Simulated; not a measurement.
Take Mo in the simple cubic structure (space group Pm-3m, No. 221; a = 2.599 Å; a hypothetical phase, not in the database extracts checked) as the base.

(Cell as relaxed with PBE.)

Levels (PAW): PBE (420 eV, without spin-orbit coupling); PBEsol (420 eV, without spin-orbit coupling).

Each level relaxes its own structure.

```csv
base,PBE,PBEsol
volume per atom,17.55 Å³,16.96 Å³
lattice parameter a,2.599 Å,2.569 Å
band gap,zero,zero
```

One thing is altered: cell and atoms relaxed at a pressure of 0.7 GPa.

```csv
quantity,PBE,PBEsol
shortest interatomic distance,2.596 Å,2.566 Å
band gap,zero,zero
```

PBE's shortest interatomic distance lies 0.0294 Å above PBEsol's (1.1 %); the two agree on the band gap. Neither level is exact; PBEsol is the comparison here, not a measurement.

Load acts through the strain it causes; cell and atoms are relaxed under it. Whether these cells are dynamically stable was not tested. All final runs are without spin polarisation.
